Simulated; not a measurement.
# How far PBE and r2SCAN part for Ca

The reference is Ca in the fcc (Cu type) structure (space group Fm-3m, No. 225; a = 5.527 Å).

(Cell as relaxed with PBE.)

Levels (PAW): PBE (420 eV, scalar-relativistic without spin-orbit coupling); r2SCAN (500 eV, without spin-orbit coupling).

Each level relaxes its own structure.

```csv
quantity,PBE,r2SCAN
volume per atom,42.20 Å³,43.17 Å³
lattice parameter a,5.527 Å,5.568 Å
band gap,zero,zero
```

PBE's volume per atom lies 0.97 Å³ below r2SCAN's (2.2 %); PBE's lattice parameter a lies 0.0420 Å below r2SCAN's (0.8 %); the two agree on the band gap. Neither level is exact; r2SCAN is the comparison here, not a measurement.

Stability against distortions was not tested.
